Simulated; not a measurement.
**How far PBE and PBEsol part for Ge2Sb2Te5, isotropic strain +0.62 %**

Base system: Ge$_{2}$Sb$_{2}$Te$_{5}$ (space group P-3m1, No. 164; a = 4.294 Å, c = 17.636 Å).

(Cell as relaxed with PBE.)

Levels (PAW, earlier PAW set): PBE (420 eV, no spin-orbit coupling); PBEsol (420 eV, no spin-orbit coupling).

Each level relaxes its own structure.

```json
[
 {"base": "volume per atom", "PBE": "31.28 Å³", "PBEsol": "28.96 Å³"},
 {"base": "lattice parameter a", "PBE": "8.114 bohr", "PBEsol": "7.981 bohr"},
 {"base": "band gap", "PBE": "0.53 eV", "PBEsol": "0.14 eV"}
]
```

Modification: the cell is scaled by 1.0062 in all directions; the atoms relax in the strained cell.

```tsv
quantity	PBE	PBEsol
largest internal atomic displacement	0.069 Å	(withheld)
gap character	indirect, Γ–M (29 % along) → K–Γ (88 % along)	(withheld)
shift of the gap caused by the change	+0.07 eV	(withheld)
band gap	0.60 eV	(withheld)
```

Given the PBE results, estimate those of PBEsol.


- largest internal atomic displacement, PBEsol: 0.045 Å
- gap character, PBEsol: indirect, Γ → K–Γ (88 % along)
- shift of the gap caused by the change, PBEsol: +0.08 eV
- band gap, PBEsol: 0.22 eV

PBE's largest internal atomic displacement lies 0.0234 Å above PBEsol's; they disagree on the gap character; PBE's band gap lies 0.38 eV above PBEsol's. Neither level is exact; PBEsol is the comparison here, not a measurement.

Spin-orbit coupling, missing from the scalar runs, can matter with Sb and Te. Stability against distortions was not tested. A zero or small gap of Ge2Sb2Te5 can be the functional's error rather than a property of the material.
